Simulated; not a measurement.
Here is the system:

```xyz
4
Lattice="3.5118 0.0000 0.0000 -1.7559 3.0413 0.0000 0.0000 0.0000 5.8699" Properties=species:S:1:pos:R:3 pbc="T T T"
In     0.0000     2.0276     0.0087
In     1.7559     1.0138     2.9436
N      0.0000     2.0276     2.1925
N      1.7559     1.0138     5.1274
```

Level of theory: r2SCAN with spin-orbit coupling, rigid bands (plane waves, PAW). Condition of this run: uniaxial stress along c of -5 GPa (compression positive) (the target of the relaxation). Cell: cell and atoms relaxed with PBEsol, then loaded as said.

Question: Is this a good metal at this level?

Answer: No. No gap is resolved, and few carriers conduct, as in a semimetal or a zero-gap semiconductor. N(E_F) = 0.0038 states/eV a cell at 300 K and the Drude plasma energy along the best axis is 0.191 eV, far under the several eV of a simple or noble metal. Unloaded InN is in truth a narrow-gap semiconductor, whose gap semilocal functionals underestimate or close.
